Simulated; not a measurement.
**Ta3N5 (Cmcm, No. 63)**

All values below come from PBE-D4 (PAW).

Numerical settings: plane-wave cutoff 500 eV, scalar-relativistic PAW data made under PBE.

Cell (relaxed at this level):

```
Ta3N5
1.0
    1.94114    -5.12973     0.00000
    1.94114     5.12973     0.00000
    0.00000     0.00000    10.28737
Ta N
6 10
Cartesian
  1.94114   3.10220   7.71553
  1.94114  -3.10220   2.57184
  1.94114  -3.76087   9.67294
  1.94114   3.76087   0.61443
  1.94114   3.76087   4.52925
  1.94114  -3.76087   5.75812
  1.94114   4.64805   9.05731
  1.94114  -4.64805   1.23006
  1.94114  -4.64805   3.91362
  1.94114   4.64805   6.37375
  1.94114  -1.96174   0.75759
  1.94114   1.96174   9.52978
  1.94114   1.96174   5.90127
  1.94114  -1.96174   4.38609
  1.94114   2.70319   2.57184
  1.94114  -2.70319   7.71553
```

```yaml
volume_per_atom: 12.80 Å³/atom
```

Spin–orbit coupling is not included.

Computed values are for the static lattice.

The program is a first-principles code.
